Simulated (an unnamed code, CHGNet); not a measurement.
# Li (bcc), {100} plane, cut in the gap of 1.72 Å, slip along <100>

One fault in a tilted periodic cell of 8 layers (13.742 Å high, held); atoms relax along the normal alone, which with the held height raises the peaks somewhat. Slip vector 3.4355 Å long. Levels: PBE (unnamed code, plane waves, PAW) and the machine-learned potential CHGNet 0.3.0.

Spin-orbit coupling is left out. By symmetry the true curve mirrors about 0.5; differences of a few mJ/m² between the two halves of the PBE curve are numerical scatter, so the blanks are meant to within that.

```
fraction of slip  CHGNet γ (mJ/m²)  PBE γ (mJ/m²)
----------------  ----------------  -------------
0.000                            0              0
0.083                           24             32
0.167                           91            ___
0.250                          170            201
0.333                          227            275
0.417                          258            ___
0.500                          267            339
0.583                          258            ___
0.667                          227            273
0.750                          170            197
0.833                           91            ___
0.917                           24             27
```

Problem. Complete the blanks.

Solution. 
- 0.167, PBE γ (mJ/m²): 111
- 0.417, PBE γ (mJ/m²): 323
- 0.583, PBE γ (mJ/m²): 322
- 0.833, PBE γ (mJ/m²): 106

At the PBE peak CHGNet gives 79 % of the PBE energy.
